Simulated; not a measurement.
Base system: CsSnI3 in the cubic perovskite structure (space group Pm-3m, No. 221).

```
CsSnI3
1.0
    6.13043     0.00000     0.00000
    0.00000     6.13043     0.00000
    0.00000     0.00000     6.13043
Cs Sn I
1 1 3
Direct
  0.00000   0.00000   0.00000
  0.50000   0.50000   0.50000
  0.00000   0.50000   0.50000
  0.50000   0.50000   0.00000
  0.50000   0.00000   0.50000
```

Levels (PAW): PBEsol (420 eV, spin-orbit coupling left out); r2SCAN (500 eV, no SOC); HSE06 (420 eV, spin-orbit coupling left out).

At the geometry relaxed with PBEsol, these levels gave the following band gaps, listed from smallest to largest: (a) 0.10 eV, (b) 0.24 eV, (c) 0.45 eV.

Task: Match each gap to its level.

Result: (a) PBEsol; (b) r2SCAN; (c) HSE06.

Single points use the geometry relaxed with PBEsol. HSE06 gaps are upper bounds (no full band path). With I present, leaving out spin-orbit coupling can change the band edges. Whether these cells are dynamically stable was not tested. Many cubic perovskites are stable only at high temperature; tilts and polar distortions were not tested. A zero or small gap of CsSnI3 can be the functional's error rather than a property of the material.
